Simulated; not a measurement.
Consider a 16-atom cell of (Zn,Cd)GeP2 started in the chalcopyrite structure, site fractions Zn 0.750, Cd 0.250, short-range order -0.33 among the nearest mixed sites of the first mixed sublattice (0 is random, a negative value favours unlike neighbours), space group P-4 at the end, an ordered arrangement that its symmetry holds. Its start:

```
CELL_PARAMETERS angstrom
      5.58409     0.00000     0.00000
      0.00000     5.58409     0.00000
      0.00000     0.00000    10.88572
ATOMIC_POSITIONS crystal
  Zn 0.00000 0.00000 0.99583
  Zn 0.50000 0.50000 0.50417
  Cd 0.00000 0.50000 0.25000
  Zn 0.50000 0.00000 0.75000
  Ge 0.00000 0.00000 0.50602
  Ge 0.50000 0.50000 0.99398
  Ge 0.50000 0.00000 0.25000
  Ge 0.00000 0.50000 0.75000
  P  0.24724 0.25049 0.62757
  P  0.73327 0.76290 0.11610
  P  0.75049 0.25276 0.87243
  P  0.26290 0.76673 0.38390
  P  0.26673 0.23710 0.11610
  P  0.75276 0.74951 0.62757
  P  0.73710 0.23327 0.38390
  P  0.24951 0.74724 0.87243
```

Method: PBE (plane waves to 420 eV, PAW). Scalar-relativistic, without spin–orbit coupling; PBE gaps are too small against experiment. Its k-point mesh 4×4×2, Fermi–Dirac width 0.01 eV.

Predict the alloy's volume, bond lengths and gap.

The volume per atom comes out as 21.15 Å³ and the Ge–P bonds (within 1.22 times the sum of covalent radii) is 2.362 Å on average, from 2.358 to 2.368 (16). The P–Zn bonds (within 1.22 times the sum of covalent radii) is 2.400 Å on average, from 2.395 to 2.408 (12). The Cd–P bonds (within 1.22 times the sum of covalent radii) is 2.523 Å on average, from 2.523 to 2.523 (4) and the PBE gap over the mesh and listed points off it is 0.96 eV.
